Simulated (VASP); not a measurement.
HfN: transverse stress against strain

HfN (rock salt, Fm-3m, 11.653 Å³/atom and stress up to 0.09 GPa in the relaxed cell, cube axes along x, y and z) under a strain ε along a cube axis (axis z), the other axes held. PBE in VASP (plane waves, PAW), 600 eV, 18×18×18 Γ-centred mesh, Methfessel-Paxton smearing 0.10 eV; ions are relaxed, or left where forces stay under 0.02 eV/Å, within the symmetry of each cell. Stress is positive for a compressed cell.

Here s stands for strain and y for stress xx.

| strain (%) | stress xx (GPa) |
|---|---|
| -3.00 | ? |
| -1.50 | 1.79 |
| -1.00 | 1.13 |
| -0.50 | 0.50 |
| 0.00 | -0.09 |
| 0.50 | -0.66 |
| 1.00 | -1.23 |
| 1.50 | -1.80 |

Fit y of the 7 rows that show it with a straight line. Means: s 0, y -0.051. About the means, the sum of products is -8.3250 and the sum of squares of s is 7.0000; the slope is their ratio. Least squares gives y = -0.051 - 1.1893·s. Residuals (row less fit): 0.057, -0.008, -0.044, -0.039, -0.014, 0.010, 0.035; standard error 0.041 (degrees of freedom: 5). The slope gives the elastic constant C12 = about 120 GPa.

Question: Estimate the missing y (s = -3.00); what did the run itself give?

Answer: y = -0.051 - 1.1893 × (-3.0) = 3.517 GPa. The calculation gives 3.68 GPa, 0.163 GPa above the prediction (3.0 % of the range of y in the table). The row lies outside the fitted rows, so this is an extrapolation. From the scatter of the fitted rows alone, a prediction at this place has a standard error of 0.063 GPa, so the miss is 2.6 times that.

A polynomial of degree 2 through the 12 other runs of the series gives 3.77 there. In a metal these values are sensitive to mesh and smearing; energies are taken to zero smearing, stresses follow the free energy. For HfN: the electron count is odd and the run is not spin-polarised, which forces a metal. Rows are the converged runs of the series near zero and its far end, less any whose ions stayed unrelaxed beside relaxed ones; series whose fitted rows scatter by over a few per cent of the range, as at a crossing or softening among them, aren't shown in this form. Most that stay on the fit to the last digits aren't either.
